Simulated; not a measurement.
Native point defects in metastable 2H silicon carbide, C-rich limit (Δμ(C) = 0.00 eV, Δμ(Si) = -0.40 eV), Fermi level 2.10 eV above the valence-band maximum.

All values below come from PBE, PAW (plane waves to 420 eV). Details: 96-site cell; 2×2×2 shifted k-points; host gap 2.31 eV; charged states image-corrected; corrections pass 1 eV, so highly charged states may be off by several tenths; flagged in the runs: for some of the defects a doubtful potential alignment, a host whose relaxation on this sampling wasn't shown to rest, a strain field that reaches the edge of the cell.

| defect | charge | E_f at the VBM (eV) |
|---|---|---|
| C interstitial started as a split pair with C | +2 | 4.95 |
| C interstitial started as a split pair with C | +1 | 5.29 |
| C interstitial started as a split pair with C | 0 | 6.37 |
| C interstitial started as a split pair with C | −1 | 8.10 |
| C interstitial started as a split pair with C | −2 | 10.24 |
| Si vacancy | 0 | 7.24 |
| Si vacancy | −1 | 7.81 |
| Si vacancy | −2 | 9.35 |
| Si vacancy | −3 | 11.36 |
| C interstitial [void with 3C3Si nearest] | +2 | 4.96 |
| C interstitial [void with 3C3Si nearest] | +1 | 5.29 |
| C interstitial [void with 3C3Si nearest] | 0 | 6.37 |
| C on the Si site | 0 | 3.21 |
| C interstitial [void with 1C3Si nearest] | +2 | 4.95 |
| C interstitial [void with 1C3Si nearest] | +1 | 5.30 |
| C interstitial [void with 1C3Si nearest] | 0 | 6.45 |

The C interstitials started in the two voids also relaxed to split pairs with a lattice C. They were run only in charges 0, +1 and +2, so where negative charges are favoured their energies are upper bounds and they don't count as defects apart from the split pair.

Which of these defects is cheapest at this Fermi level, each in its lowest listed charge state (E_f = E_f(VBM) + q E_F)?

C on the Si site: q = 0, 3.21 + (0)(2.1) = 3.21 eV; Si vacancy: q = −3, 11.36 + (−3)(2.1) = 5.06 eV; C interstitial started as a split pair with C: q = −1, 8.10 + (−1)(2.1) = 6.00 eV; C interstitial [void with 3C3Si nearest]: q = 0, 6.37 + (0)(2.1) = 6.37 eV; C interstitial [void with 1C3Si nearest]: q = 0, 6.45 + (0)(2.1) = 6.45 eV. Not listed: C vacancy, Si interstitial, Si interstitial started as a split pair with Si, Si on the C site. The cheapest of those listed is C on the Si site.
